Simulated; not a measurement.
Rock-salt LaSe was calculated with r²SCAN (plane waves, PAW).

Numerical settings: plane-wave cutoff 560 eV, 16×16×16 k mesh, Fermi–Dirac smearing 0.05 eV, scalar-relativistic PAW data made under PBE.

Energies at three volumes about the minimum:

```csv
V (Å³/atom),E − E_lowest (meV/atom)
27.899,2.67
28.469,0.00
29.038,2.49
```

Question: Fit a parabola by hand: where is the minimum, what lattice constant follows, and what is the bulk modulus?

Answer: Slopes: (0.00 − 2.67)/(28.469 − 27.899) = -4.684 and (2.49 − 0.00)/(29.038 − 28.469) = 4.376 meV/Å³. Curvature E″ = 2 × (4.376 − (-4.684))/(29.038 − 27.899) = 15.909 meV/Å⁶. From the middle of the first interval, the slope vanishes at V0 = 28.1840 − (-4.684)/15.909 = 28.478 Å³/atom. B = V0 E″ = 28.478 × 15.909 meV/Å³ × 0.1602 GPa per meV/Å³ = 72.6 GPa. With 8 atoms in the cube, a = (8 × 28.478)^(1/3) = 6.108 Å. The full Birch–Murnaghan fit to all volumes gives V0 = 28.469 Å³/atom and B0 = 72.5 GPa.
